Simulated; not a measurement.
Starting structure for the (21-30) surface of hcp Lu in its 1x1 cell, outermost plane spacing 0.38 Å in the ideal cut.

```
CELL_PARAMETERS angstrom
      5.46377     0.00000     0.00000
      0.00000     9.27809     0.00000
      0.00000     0.00000    27.00000
ATOMIC_POSITIONS crystal
  Lu 0.25000 0.21429 0.30160
  Lu 0.75000 0.42857 0.31577
  Lu 0.25000 0.85714 0.34412
  Lu 0.75000 0.07143 0.35829
  Lu 0.25000 0.50000 0.38663
  Lu 0.75000 0.71429 0.40080
  Lu 0.25000 0.14286 0.42914
  Lu 0.75000 0.35714 0.44332
  Lu 0.25000 0.78571 0.47166
  Lu 0.75000 0.00000 0.48583
  Lu 0.25000 0.42857 0.51417
  Lu 0.75000 0.64286 0.52834
  Lu 0.25000 0.07143 0.55668
  Lu 0.75000 0.28571 0.57086
  Lu 0.25000 0.71429 0.59920
  Lu 0.75000 0.92857 0.61337
  Lu 0.25000 0.35714 0.64171
  Lu 0.75000 0.57143 0.65588
  Lu 0.25000 0.00000 0.68423
  Lu 0.75000 0.21429 0.69840
```

The numbers are results of PBE (plane waves to 420 eV, PAW), not measurements.

Slab: 20 atoms, 10.7 Å thick at the start; k 7x4x1, smearing 0.1 eV, dipole-corrected; all atoms relaxed; symmetry of the start imposed; no spin, no spin-orbit, no U.

Task: Which atoms move most when this structure relaxes, how far, and what energy is gained?

Result: the energy falls by 0.27 eV. Moves over a fifth of the largest (Å, atoms counted from 1):

```
atom    Δx     Δy     Δz
----  ----  -----  -----
Lu2   0.00   0.19   0.16
Lu19  0.00  -0.19  -0.16
Lu1   0.00   0.10   0.10
Lu20  0.00  -0.10  -0.10
Lu3   0.00  -0.11  -0.04
Lu6   0.00   0.05   0.10
Lu15  0.00  -0.05  -0.10
Lu18  0.00   0.11   0.04
Lu4   0.00   0.10   0.02
Lu5   0.00  -0.03   0.10
Lu16  0.00   0.03  -0.10
Lu17  0.00  -0.10  -0.02
Lu7   0.00  -0.04  -0.08
Lu14  0.00   0.04   0.08
```

Path of the relaxation:

| step | E − E_final (eV) | largest force component (eV/Å) |
|---|---|---|
| 1 | 0.273 | 0.392 |
| 2 | 0.022 | 0.097 |
| 3 | 0.004 | 0.054 |
| 4 | 0.000 | 0.016 |
